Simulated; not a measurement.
**Carrier properties of ZnO under load (space group I-4m2)**

Data:

```xyz
2
Lattice="0.0000 2.2314 2.3389 2.2314 0.0000 2.3389 2.2314 2.2314 0.0000" Properties=species:S:1:pos:R:3 pbc="T T T"
Zn     0.0000     0.0000     0.0000
O      3.3471     3.3471     3.5083
```

The numbers are results of PBEsol with spin-orbit coupling, rigid bands (plane waves, PAW), not measurements. Condition of this run: biaxial stress xx = yy = 2 GPa (compression positive) (the target of the relaxation). Geometry: cell and atoms relaxed with PBEsol, then loaded as said.

```yaml
band_gap: 0.55 eV
electron conductivity mass (300 K, dilute): 0.133 (x), 0.133 (y), 0.155 (z) mₑ
hole conductivity mass (300 K, dilute): 1.40 (x), 1.40 (y), 1.58 (z) mₑ
effective density of states N_c (300 K): 1.2e18 cm⁻³
effective density of states N_v (300 K): 6.2e19 cm⁻³
density_of_states_mass_electrons: 0.129 mₑ
density_of_states_mass_holes: 1.82 mₑ
Seebeck coefficient, n-type 1e19 cm⁻³, 300 K: -86 μV/K
best n-type power factor at 300 K for τ = 10 fs (best axis; densities from 1e16 to 1e21 cm⁻³ tried, whether or not they can be reached): 1.39 μW/(cm·K²) at 3e18 cm⁻³
Seebeck coefficient, p-type 1e19 cm⁻³, 300 K: 418 μV/K
```

Rigid bands; masses and Seebeck coefficients take one relaxation time τ for all states and one kind of carrier; polarons and phonon drag are left out. The electrons' density-of-states mass comes out below all their conductivity masses, which a single parabolic minimum can't give. A nonparabolic one, whose mass grows with energy, can: the conductivity masses weigh states higher in the band more. The k-mesh is 10 × 10 × 10.

This is zincblende ZnO, which the biaxial load makes tetragonal (space group I-4m2). The form stable at room temperature and pressure is wurtzite (space group No. 186).
